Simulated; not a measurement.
Start of a relaxation of (Al,Ga)(P,As) alloy cell Al2Ga2As3P (zinc blende start), prepared with a machine-learned potential:

```yaml
crystal:
  lattice:
    - [-0.00263, 5.67579, 5.67378]
    - [5.67127, -0.00024, 5.67139]
    - [5.67276, 5.67488, -0.00173]
  atoms:
    - { symbol: Al, position: [0.98497, 0.00436, 0.00836] }
    - { symbol: Ga, position: [0.00065, 0.00029, 0.50016] }
    - { symbol: Ga, position: [0.98475, 0.50425, 0.00697] }
    - { symbol: Ga, position: [0.99891, 0.50016, 0.49878] }
    - { symbol: Al, position: [0.51025, 0.99139, 0.00746] }
    - { symbol: Ga, position: [0.50700, 0.00378, 0.48507] }
    - { symbol: Al, position: [0.50850, 0.49167, 0.00961] }
    - { symbol: Al, position: [0.50633, 0.50510, 0.48540] }
    - { symbol: As, position: [0.13135, 0.12332, 0.12002] }
    - { symbol: As, position: [0.12639, 0.12273, 0.62912] }
    - { symbol: As, position: [0.13062, 0.62762, 0.11907] }
    - { symbol: As, position: [0.12747, 0.62370, 0.62616] }
    - { symbol: P, position: [0.62269, 0.12722, 0.12356] }
    - { symbol: As, position: [0.62125, 0.12758, 0.62929] }
    - { symbol: P, position: [0.62357, 0.62705, 0.12342] }
    - { symbol: As, position: [0.61883, 0.62305, 0.63193] }
```

These are PBE (plane waves to 420 eV, PAW) values and carry that method's errors. Scalar-relativistic, without spin–orbit coupling. Its k-point mesh 4×4×4, Fermi–Dirac width 0.01 eV.

Held fixed: nothing of the cell; free forces relaxed under 0.03 eV/Å.

Task: What does it relax into, and how much energy is released?

Result: The energy falls by 0.114 eV, and the end has space group P1.

```yaml
crystal:
  lattice:
    - [-0.00225, 5.67836, 5.67614]
    - [5.67393, -0.00030, 5.67418]
    - [5.67573, 5.67820, -0.00210]
  atoms:
    - { symbol: Al, position: [0.99131, 0.00271, 0.00457] }
    - { symbol: Ga, position: [0.99997, 0.00050, 0.49998] }
    - { symbol: Ga, position: [0.99303, 0.50223, 0.00312] }
    - { symbol: Ga, position: [0.99964, 0.50053, 0.49948] }
    - { symbol: Al, position: [0.50531, 0.99537, 0.00488] }
    - { symbol: Ga, position: [0.50322, 0.00225, 0.49312] }
    - { symbol: Al, position: [0.50509, 0.49535, 0.00529] }
    - { symbol: Al, position: [0.50398, 0.50275, 0.49154] }
    - { symbol: As, position: [0.12653, 0.12420, 0.12419] }
    - { symbol: As, position: [0.12474, 0.12456, 0.62720] }
    - { symbol: As, position: [0.12636, 0.62633, 0.12389] }
    - { symbol: As, position: [0.12675, 0.62451, 0.62465] }
    - { symbol: P, position: [0.62465, 0.12572, 0.12490] }
    - { symbol: As, position: [0.62420, 0.12630, 0.62624] }
    - { symbol: P, position: [0.62481, 0.62573, 0.12481] }
    - { symbol: As, position: [0.62393, 0.62421, 0.62654] }
```
